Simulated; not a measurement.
Unnamed-code run on C (R-3m, 2 atoms in the cell): self-consistent single point.

Method of the run: PBE (plane waves, PAW; the unnamed code).

The change in words: lattice scaled by 0.98; kpoints.mp_grid.grid: 12 12 12 → 15 15 15. Reference geometry:
```
C
1.0
    0.00000     1.79242     1.79242
    1.79242     0.00000     1.79242
    1.79242     1.79242     0.00000
C
2
Direct
  0.00805   0.00805   0.00805
  0.25000   0.25000   0.25000
```

Reference input (self-consistent single point, DFT, PBE, plane waves, default PAW files): basis.ecutwfc = 420 eV; kpoints.mp_grid.grid = 12 12 12; hamiltonian.xc = pbe; hamiltonian.pseudopotentials = {kind: paw} (the program's default PAW files); scf.occupations.method = fermi_dirac; scf.occupations.width = 0.01 eV. This run's input differs from it in these lines:

Unnamed-code input:
```diff
@@ -2,5 +2,5 @@
   lattice:
-    - [0.000000, 1.792418, 1.792418]
-    - [1.792418, 0.000000, 1.792418]
-    - [1.792418, 1.792418, 0.000000]
+    - [0.000000, 1.756570, 1.756570]
+    - [1.756570, 0.000000, 1.756570]
+    - [1.756570, 1.756570, 0.000000]
   atoms:
@@ -11,3 +11,3 @@
 kpoints:
-  mp_grid: { grid: [12, 12, 12] }
+  mp_grid: { grid: [15, 15, 15] }
 hamiltonian:
```

Output (repeated stretches shortened):

```
SCF iter   1: F=—  HF=-501.524953 eV  |F-HF|=—  |Δ(HF+E_count)|=         —  Δρ=2.29e-3  dr2=1.43e-4  ethr=1.77e-3  ⟨swp⟩=5.4  Hψ=18467  notcnv=0
all-band conjugate gradients solve this SCF's bands
preconditioner: auto → none
SCF iter   2: F=—  HF=-501.525146 eV  |F-HF|=—  |Δ(HF+E_count)|=   1.93e-4  Δρ=1.07e-3  dr2=2.31e-5  ethr=1.79e-6  ⟨swp⟩=2.1  Hψ=8024  notcnv=0
   [... lines left out ...]
SCF iter   4: F=-501.525230 eV  HF=-501.525230 eV  |F-HF|=9.21e-9  |Δ(HF+E_count)|=   1.38e-6  Δρ=1.80e-5  dr2=1.53e-8  ethr=7.85e-9  ⟨swp⟩=2.5  Hψ=3988  notcnv=0
iter 5 did not close the SCF: its close was put off for the readings that it lacked (scf_convergence_deferred on its scf_iter line)
SCF iter   5: F=-501.525230 eV  HF=-501.525230 eV  |F-HF|=4.21e-10  |Δ(HF+E_count)|=   1.12e-8  Δρ=2.67e-6  dr2=3.76e-10  ethr=1.91e-10  ⟨swp⟩=2.5  Hψ=4061  notcnv=0
SCF iter   6: F=-501.525230 eV  HF=-501.525230 eV  |F-HF|=7.39e-13  |Δ(HF+E_count)|=  4.91e-10  Δρ=8.45e-8  dr2=4.33e-13  ethr=4.70e-12  ⟨swp⟩=1.0  Hψ=8214  notcnv=0
SCF 1 converged in 6 iterations: F = -501.525230 eV  dr2 = 4.33e-13
Free energy (F): -501.525230 eV
Internal energy: -501.525230 eV  (E = F + TS)
E sigma→0 (E₀):  -501.525230 eV
Fermi energy:    16.487053 eV
--- Forces (eV/Å), atoms counted from 1 ---
  atom   1  C     -1.25582896    -1.25582896    -1.25582896
  atom   2  C      1.25582896     1.25582896     1.25582896
--- Stress (GPa, compression-positive) ---
       24.502258       2.950694       2.950694
        2.950694      24.502258       2.950694
        2.950694       2.950694      24.502258
  P = ⅓ Tr σ = 24.5023 GPa (245.023 kbar)
  The stress holds the Pulay correction. Without it, at fixed plane waves, as pw.x and ABINIT print it: P = 23.4622 GPa
```

The run converged in 6 iterations. Against the reference run the free energy rises by 20.5 meV/atom, the pressure goes from -3.80 to 24.50 GPa, the largest force goes from 1.962 to 2.175 eV/Å and the gap on the mesh goes from 3.632 to 3.754 eV. The full log also holds: “iter 4 did not close the SCF: its close was put off for the readings that it lacked (scf_convergence_deferred on its scf_iter line)”.

The starting cell has typed, rounded lattice constants, without a prior relaxation at this level. Its lattice was rescaled by up to half a per cent. One atom was moved a little off its site on purpose. For this run, on top of that: lattice scaled by 0.98. With a pressure of about 25 GPa the cell is away from its equilibrium volume at this level. Forces in this geometry exceed 1 eV/Å. The unnamed code's pressure includes its estimate of the finite-basis (Pulay) stress. Without the estimate this run gives 23.46 GPa.
